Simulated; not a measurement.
A structure of fluorite-type CoSi2 (0 0 1) on Si0.75Ge0.25, ordered (0 0 1), Al on 1 of 2 substrate sites at each interface (film strained to the substrate, faces as cut) off equilibrium:

```xyz
46
Lattice="5.5326 0.0000 -0.0528 0.0000 5.5328 -0.0556 -3.0467 -0.2942 26.1592" Properties=species:S:1:pos:R:3 pbc="T T T"
Ge    -0.1708    -0.1215     3.3694
Si     2.6344     2.5967     3.3528
Al     2.0766    -0.7032     0.4479
Si     0.2097     2.9465     0.8967
Si     1.3112     1.1855     1.9826
Si     3.9269     3.9541     1.9333
Ge    -0.0136    -0.0068     8.9405
Si     2.7576     2.7607     8.9002
Si     4.0639     1.3280     4.7435
Si     1.2664     4.0162     4.7053
Ge     2.6785    -0.0754     6.1333
Si    -0.0706     2.7036     6.1488
Si     1.3527     1.3999     7.5316
Si     4.1096     4.0824     7.4718
Al     0.0792     0.0742    14.5422
Si     2.8465     2.8434    14.4509
Si     4.1719     1.4359    10.2888
Si     1.3962     4.1417    10.2847
Ge     2.8025     0.0383    11.6988
Si     0.0386     2.8046    11.6989
Si     1.4539     1.5047    13.0924
Si     4.2018     4.1529    13.0340
Co     2.9594     2.9470    19.9925
Co     0.1834     0.1695    20.0512
Co     0.1382     2.8918    17.3734
Co     2.9025     0.1289    17.3777
Co    -2.3881     3.1463    25.0326
Co     0.2921     0.2820    25.0225
Co     0.2686     2.9923    22.5594
Co    -2.5219     0.2564    22.6135
Si    -1.1869     4.3247    18.8081
Si     1.5726     1.5452    18.8249
Si     1.5537     4.2992    18.7531
Si    -1.2182     1.5416    18.8086
Si     1.5478     4.2080    16.1043
Si    -1.3222     1.5414    16.1579
Si    -1.2437     4.2810    16.3209
Si     1.4693     1.4596    16.3282
Si    -1.0447     4.4726    23.8559
Si     1.6980     1.6840    24.0318
Si     1.6601     4.4369    23.9454
Si    -1.0933     1.6535    24.0122
Si     1.6280     4.3768    21.3355
Si    -1.1415     1.6131    21.3908
Si    -1.1720     4.3465    21.3529
Si     1.5941     1.5799    21.3755
```

All values below come from PBE (plane waves to 420 eV, PAW). Scalar-relativistic, without spin–orbit coupling; the runs are not spin-polarised. Its k-point mesh 5×5×1, Fermi–Dirac width 0.05 eV.

Problem. What forces act on the atoms (eV/Å, in the order given), and what is the pressure?

Solution. 
```
atom      Fx      Fy      Fz
----  ------  ------  ------
Ge1   -0.019   0.002   0.114
Si2    0.133  -0.063   0.223
Al3    0.104  -0.025   0.469
Si4   -0.374  -0.355   0.327
Si5   -0.023  -0.117  -0.260
Si6   -0.143   0.174  -0.293
Ge7   -0.038  -0.014  -0.013
Si8   -0.003  -0.043   0.038
Si9   -0.045  -0.008   0.201
Si10  -0.015   0.008  -0.033
Ge11   0.042  -0.018  -0.020
Si12  -0.008  -0.050  -0.047
Si13  -0.005  -0.104   0.016
Si14  -0.032   0.090   0.047
Al15   0.017   0.033  -0.241
Si16   0.005   0.013   0.361
Si17   0.044  -0.032  -0.028
Si18  -0.071   0.016  -0.021
Ge19  -0.017  -0.008   0.033
Si20  -0.008  -0.023  -0.133
Si21  -0.125  -0.166  -0.165
Si22   0.083   0.135  -0.153
Co23   0.081   0.063   0.469
Co24   0.155   0.143   0.589
Co25   0.006   0.004   0.863
Co26   0.025  -0.028   0.941
Co27  -0.134  -0.099   0.131
Co28   0.200   0.249   1.156
Co29  -0.052   0.200   0.678
Co30   0.154  -0.078   0.692
Si31  -0.137  -0.079  -0.283
Si32  -0.086   0.005  -0.330
Si33  -0.070  -0.016  -0.321
Si34   0.002  -0.095  -0.328
Si35   0.051   0.133  -0.357
Si36   0.084  -0.002  -0.360
Si37  -0.033  -0.003  -0.412
Si38   0.055  -0.035  -0.432
Si39   0.149   0.139  -0.171
Si40   0.457   0.451  -0.612
Si41  -0.069  -0.315  -0.790
Si42  -0.311  -0.046  -0.847
Si43  -0.039  -0.008  -0.116
Si44  -0.017  -0.023  -0.114
Si45   0.013   0.001  -0.260
Si46   0.015  -0.002  -0.206
```

Pressure: -0.47 GPa.
